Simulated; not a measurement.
ZnSe (F-43m), PBEsol with spin-orbit coupling, rigid bands: Condition of this run: spin-orbit coupling switched on. band gap 1.11 eV, N_c = 7.30e17 cm⁻³ and N_v = 2.54e19 cm⁻³ at 300 K, conductivity masses of 0.100 mₑ (electrons) and 0.659 mₑ (holes). Take k_BT = 0.02585 eV.

### Question
What thermal injection velocity √(2k_BT/πm) limits a ballistic channel?

### Answer
1.70e7 cm/s for electrons and 6.63e6 cm/s for holes, a ratio of √(m_h/m_e) = 2.57, for dilute carriers.

### Question
Find the intrinsic carrier density and the intrinsic Fermi level.

### Answer
n_i = √(N_c N_v) exp(−E_g/2k_BT) = 4.31e18 × exp(−21.47) = 2.0e9 cm⁻³. The level lies (k_BT/2) ln(N_v/N_c) = 46 meV from mid-gap (positive towards the conduction band). Each 0.1 eV added to the gap lowers n_i by a factor of 6.9.

### Question
What built-in voltage has an abrupt junction with N_A = 1e17 and N_D = 1e17 cm⁻³, all dopants ionised?

### Answer
V_bi = E_g/e − (k_BT/e) ln(N_c N_v/(N_A N_D)) = 1.11 − 0.02585 × 7.53 = 0.92 V. It follows the computed gap one for one.

Rigid, parabolic bands with the computed gap; masses take one relaxation time for all states.
